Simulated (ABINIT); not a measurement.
# Input and output of a self-consistent single point for Si (P6_3/mmc, 4 atoms in the cell) (ABINIT)

Method: LDA (PW92), norm-conserving pseudopotentials (PseudoDojo nc-sr-04 LDA standard) (plane waves; ABINIT).

Input as run:

```
# Si, PseudoDojo nc-sr-04 LDA standard
pp_dirpath "./"
pseudos "Si.upf"
acell 3.8121629992 3.8121629992 6.3009570000 Angstrom
rprim
         1.0000000000    0.0000000656    0.0000000000
        -0.5000000568    0.8660253710    0.0000000000
         0.0000000000    0.0000000000    1.0000000000
natom 4
ntypat 1
znucl 14
typat 1 1 1 1
xcart
        -0.0000002730    4.1591990139    0.7502653032
         3.6019718690    2.0795997434   11.1568177499
         3.6019718690    2.0795997434    6.7038068297
        -0.0000002730    4.1591990139    5.2032762233
ecut 16
occopt 3
tsmear 0.00183747
nband 13
kptopt 1
ngkpt 8 8 4
nshiftk 1
shiftk 0 0 0
nstep 80
tolvrs 1.0e-12
prtwf 0
prtden 0
prtvol 1
```

Output, abridged:

```
 Symmetries : space group P6_3/m m c (#194); Bravais hP (primitive hexag.)

 -outvars: echo values of preprocessed input variables --------
            acell      7.2039440424E+00  7.2039440424E+00  1.1907083105E+01 Bohr
             ecut      1.60000000E+01 Hartree
              ixc       -1012
         kptrlatt        8    0    0      0    8    0      0    0    4
          kptrlen      4.76283324E+01
            natom           4
            nband          13
            ngfft          27      27      45
             nkpt          30
            nstep          80
             nsym          24
           ntypat           1
           occopt           3
            rprim      1.0000000000E+00  6.5600000000E-08  0.0000000000E+00
                      -5.0000005680E-01  8.6602537100E-01  0.0000000000E+00
                       0.0000000000E+00  0.0000000000E+00  1.0000000000E+00
          spgroup         194
           tolvrs      1.00000000E-12
           tsmear      1.83747000E-03 Hartree
            typat      1  1  1  1
             xred      3.3333333113E-01  6.6666666448E-01  6.3009998633E-02
                       6.6666666446E-01  3.3333333115E-01  9.3698999700E-01
                       6.6666666446E-01  3.3333333115E-01  5.6300999863E-01
                       3.3333333113E-01  6.6666666448E-01  4.3698999700E-01
            znucl       14.00000

== DATASET  1 ==================================================================

 Real(R)+Recip(G) space primitive vectors, cartesian coordinates (Bohr,Bohr^-1):
 R(1)=  7.2039440  0.0000005  0.0000000  G(1)=  0.1388128  0.0801436  0.0000000
 R(2)= -3.6019724  6.2387983  0.0000000  G(2)= -0.0000000  0.1602873  0.0000000
 R(3)=  0.0000000  0.0000000 11.9070831  G(3)=  0.0000000  0.0000000  0.0839836
 Unit cell volume ucvol=  5.3515141E+02 bohr^3
 Angles (23,13,12)=  9.00000000E+01  9.00000000E+01  1.20000000E+02 degrees

 getcut: wavevector=  0.0000  0.0000  0.0000  ngfft=  27  27  45
         ecut(hartree)=     16.000   => boxcut(ratio)=   2.00635

12 -1012 2 -1 1510                            pspcod,pspxc,lmax,lloc,mmax
     nproj     2     2     2

   4.26882565E+02                                ecore*ucvol(ha*bohr**3)

_setup2: Arith. and geom. avg. npw (full set) are    1635.496    1635.466

--- !BeginCycle
solver: {iscf: 7, nstep: 80, nline: 4, wfoptalg: 0, }
tolerances: {tolvrs: 1.00E-12, }
...

     iter   Etot(hartree)      deltaE(h)  residm     vres2
 ETOT  1  -17.036131175301    -1.704E+01 3.129E-02 1.462E+01
 ETOT  2  -17.048906264064    -1.278E-02 2.095E-02 5.355E-01
 ETOT  3  -17.049052802771    -1.465E-04 2.908E-04 1.468E-02
 ETOT  4  -17.049054934121    -2.131E-06 1.255E-04 1.402E-04
 ETOT  5  -17.049054955394    -2.127E-08 8.371E-05 1.884E-06
 ETOT  6  -17.049054955798    -4.034E-10 7.752E-05 1.475E-08
 ETOT  7  -17.049054955801    -3.975E-12 3.883E-05 2.174E-10
 ETOT  8  -17.049054955801     3.908E-14 4.063E-05 6.640E-12
 ETOT  9  -17.049054955801     4.974E-14 1.648E-05 8.907E-14

 At SCF step    9       vres2   =  8.91E-14 < tolvrs=  1.00E-12 =>converged.

 Cartesian components of stress tensor (hartree/bohr^3)
  sigma(1 1)=  3.80819268E-05  sigma(3 2)=  0.00000000E+00
  sigma(2 2)=  3.80819268E-05  sigma(3 1)=  0.00000000E+00
  sigma(3 3)=  3.60570109E-05  sigma(2 1)= -1.98865031E-14

 ----iterations are completed or convergence reached----

 reduced coordinates (array xred) for    4 atoms
       0.333333331129      0.666666664481      0.063009998633
       0.666666664462      0.333333331148      0.936989996996
       0.666666664462      0.333333331148      0.563009998633
       0.333333331129      0.666666664481      0.436989996996
 cartesian forces (eV/Angstrom) at end:
    1      0.00000000000000     0.00000000000000    -0.01145675363356
    2      0.00000000000000     0.00000000000000     0.01145675363356
    3     -0.00000000000000    -0.00000000000000    -0.01145675363356
    4      0.00000000000000    -0.00000000000000     0.01145675363356
 frms,max,avg= 6.6145598E-03 1.1456754E-02   0.000E+00  0.000E+00  0.000E+00 e/A
 length scales=  7.203944042408  7.203944042408 11.907083105089 bohr
              =  3.812162999200  3.812162999200  6.300957000000 angstroms
 Fermi (or HOMO) energy (hartree) =   0.19017   Average Vxc (hartree)=  -0.34829
 Eigenvalues (hartree) for nkpt=  30  k points:
 kpt#   1, nband= 13, wtk=  0.00391, kpt=  0.0000  0.0000  0.0000 (reduced coord)
  -0.26684   -0.18148   -0.08354    0.12880    0.12880    0.17203    0.18521    0.18521
   0.22060    0.25747    0.25747    0.27008    0.31348
      occupation numbers for kpt#   1
   2.00000    2.00000    2.00000    2.00000    2.00000    1.99990    1.87380    1.87380
   0.00000    0.00000    0.00000    0.00000    0.00000
 prteigrs : prtvol=0 or 1, do not print more k-points.

--- !EnergyTerms
comment             : Components of total free energy in Hartree
kinetic             :  6.18220093948623E+00
hartree             :  1.10798021385957E+00
xc                  : -6.20914055273040E+00
Ewald energy        : -1.68292189175834E+01
psp_core            :  7.97685576908074E-01
local_psp           : -4.72682475100665E+00
non_local_psp       :  2.62827798153121E+00
internal            : -1.70490395095354E+01
'-kT*entropy'       : -1.54462660028984E-05
total_energy        : -1.70490549558014E+01
total_energy_eV     : -4.63928378852547E+02
band_energy         : -1.87681741626631E-01
...

-Cartesian components of stress tensor (GPa)         [Pressure= -1.1006E+00 GPa]
- sigma(1 1)=  1.12040878E+00  sigma(3 2)=  0.00000000E+00
- sigma(2 2)=  1.12040878E+00  sigma(3 1)=  0.00000000E+00
- sigma(3 3)=  1.06083371E+00  sigma(2 1)= -5.85081022E-10

 Calculation completed.
```

The run converged in 9 iterations.

The starting cell comes from a database of computed structures (which also holds hypothetical and non-ambient phases and stackings), without a prior relaxation at this level. Its lattice was rescaled by up to half a per cent.
